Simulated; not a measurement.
Si on the 1x1 (100) surface of rock-salt MgO (cut with top plane Mg + O), one in a 2x2 cell, energies for each (36.2 Å²). Energies are against bulk silicon, per atom (not a free Si atom, so a positive value doesn't mean that a free atom fails to bind), without zero-point or thermal terms; each row is named by its start.

Host crystal: rock-salt MgO, with a band gap (PBE, scalar-relativistic without spin-orbit coupling).

Level of theory: PBE (plane waves to 420 eV, PAW).

Set-up: 33 atoms, 6.4 Å thick at the start under the adsorbate (thin: gaps and levels are the slab's own); mesh 3x3x1; 0.01 eV smearing; dipole correction on; 16 atoms held, the rest relaxed; each run with such symmetry as its start has; spin-polarised, no spin-orbit, no U, no dispersion correction.

A negative adsorption energy means that the adsorbate is more stable on the surface than in its reference. Starts that drift may end in the same place. Heights count from the host atoms within 0.3 Å of the top one. Moments of ungapped slabs depend on the mesh.

| starting site | E_ads (eV) | height (Å) | nearest host atom (Å) | bonded to | change of the vacuum step (eV) | lateral drift (Å) | moment (μB) |
|---|---|---|---|---|---|---|---|
| top O | 2.76 | 1.92 | O 1.86 | 4 Mg + O | 1.78 | 0.0 | 2.0 |
| top Mg | 4.32 | 2.93 | Mg 2.94 | Mg | 0.41 | 0.0 | 2.0 |
| hollow Mg-Mg-O-O | 4.01 | 2.37 | O 2.76 | 2 Mg | 1.12 | 0.0 | 2.0 |
| bridge Mg-O (span 2.1 Å) | 2.76 | 1.92 | O 1.86 | 4 Mg + O | 1.77 | 1.1 | 2.0 |
